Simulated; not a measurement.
The parent structure is KI in the rock salt structure (space group Fm-3m, No. 225; a = 7.0056 Å). Axes: x, y, z lie along the cube axes.

All numbers come from DFT with PBEsol, PAW potentials and a 420 eV plane-wave cutoff, no spin-orbit coupling.

The change: the cell is scaled by 0.9850 in all directions; the atoms relax in the strained cell.

Predict the stress tensor and what it implies for the stiffness.

Stress of the strained cell less that of the base (GPa, compression positive):
```
   0.62    0.00    0.00
   0.00    0.62    0.00
   0.00    0.00    0.62
```

Then B = −ΔP/(ΔV/V₀) with ΔV/V₀ = -0.0443 gives secant stiffness values (nonlinear terms included at this strain): B ≈ 14 GPa.

No phonon test of stability was made.
